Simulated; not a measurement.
Bond-angle distributions (per cent of the angles at each element, bins of 10°) of a relaxed model of amorphous alumina (Al₃₂O₄₈) at 2.86 g/cm³. Method: PBE, scalar-relativistic without spin-orbit coupling (plane waves to 420 eV, PAW).

The cell was made by melting and quenching with the CHGNet potential and then relaxed with DFT. O atoms were pushed apart under 1.9 Å during the dynamics, to hinder bonds among them. The hot cell started wider than the set density and was brought back towards it in steps. It is the lowest in DFT energy of 2 quenches. It is a model cell: composition and starting density were chosen by hand, and all elements were melted together. No dispersion term was used. Its density started from a set value of 2.79 and ended at 2.86 g/cm³. Cooling (nominally 83 K/ps over its main leg) ran many orders faster than in experiment, which tends to leave more defects and strain. A cell of this size samples the disorder only roughly. Volume and shape were free in the relaxation.

Neighbours within Al-Al 2.66 Å, Al-O 2.36 Å, O-O 1.58 Å count as bonded. Two cations that share two anions don't count as bonded, nor two that share one unless they lie closer than Al-Al 2.59 Å.

```csv
angle (°),at Al,at O
50-60,0,0
60-70,0,0
70-80,2,0
80-90,15,2
90-100,17,17
100-110,27,10
110-120,22,24
120-130,9,27
130-140,3,10
140-150,2,6
150-160,2,3
160-170,1,1
170-180,1,1
```

They go with these counts of neighbours within the cut-offs, cation contacts included: Al mean 4.3, most often 4; O mean 2.9, most often 3.
